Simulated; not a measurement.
**Step by step: energy change from cell B to cell A (O taken out, in a slab cell with eight atoms a plane)**

Consider the energy change from cell B to cell A (O taken out, in a slab cell with eight atoms a plane). Reaction: cell B → cell A + 1/2 O2 (gas). Negative: the products are lower in energy.

A: a slab of MgO (rock salt, Fm-3m) cut along (100), 47 atoms, oblique cell of 6.02 × 8.51 Å (36.2 Å²), symmetry P4mm within 0.02 Å, 10.7 Å thick under 16 Å of vacuum, in-plane vectors held at the crystal's; planes from bottom to top: Mg4O4 × 5 | Mg4O3, its two faces unlike (dipole correction applied); O missing from the crystal's sites; spin state with PBE: run without spin.

B: a slab of MgO (rock salt, Fm-3m) cut along (100), 48 atoms, oblique cell of 6.02 × 8.51 Å (36.2 Å²), symmetry P4/nmm within 0.02 Å, 10.7 Å thick under 16 Å of vacuum, in-plane vectors held at the crystal's; planes from bottom to top: Mg4O4 × 6; all atoms within 0.5 Å of the crystal's sites, so no reconstruction; spin state with PBE: run without spin.

Method: PAW, neutral cells at 0 K with nuclei at rest, on structures from PBE. The program runs with its default PAW set. Other levels take these structures. The lattices are those relaxed with PBE, so at other levels the solids can be strained, which adds to the spread. Larger cells are relaxed from a start prepared with the learned potential CHGNet, on a coarser mesh till forces fall under 0.03 eV/Å, which some starts already meet. A dispersion term (D3(BJ), or D4 for r2SCAN) was computed beside these levels and is taken off wherever the name lacks it. The PAW files were made for PBE and serve at the other functionals too. Space groups of crystals are read within 0.01 Å. Cell A has symmetry P4mm within 0.02 Å and got no random move, so less symmetric positions, which may lie lower, weren't tried.

Total energies of the cells in eV, at zero smearing width. They compare only within one column; the weights balance every element.

```csv
cell,atoms,weight,r2SCAN,LDA
A: MgO(100) slab with O sites empty,47,+1,-59382.01088,-58476.03947
B: MgO(100) slab,48,−1,-59954.59104,-59034.94254
O2 (gas),2,+1/2,-1131.96020,-1104.69203
```

r2SCAN: (-59382.01088) − (-59954.59104) + 1/2 × (-1131.96020) = 6.600 eV.

LDA: (-58476.03947) − (-59034.94254) + 1/2 × (-1104.69203) = 6.557 eV.

What follows from the r2SCAN value: Per mole of the reaction as written, 6.600 eV × 96.485 = 636.8 kJ.
